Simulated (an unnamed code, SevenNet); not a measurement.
# GeS2 (I-42d, No. 122, 6 atoms in the cell; start mp-7582): properties by level of theory

```csv
level (code),equilibrium lattice constant a (Å),c axis length (Å)
SevenNet-l3i5,5.759,9.170
LDA (unnamed code),5.371,9.158
PBE (unnamed code),5.802,9.098
r²SCAN+rVV10 (unnamed code),5.548,9.088
```

Caveats: the relaxation could not lower the start's symmetry, so the cell can be a saddle point above a distorted one (SevenNet-l3i5, LDA, PBE, r²SCAN+rVV10). The unnamed code's density-functional and Hartree–Fock values are scalar-relativistic unless marked +SOC, with PAW data made under PBE.

Static lattice: no zero-point or thermal effects.

A start named mp-… is a Materials Project structure, which need not be a measured phase.

The unnamed code is an electronic-structure program.
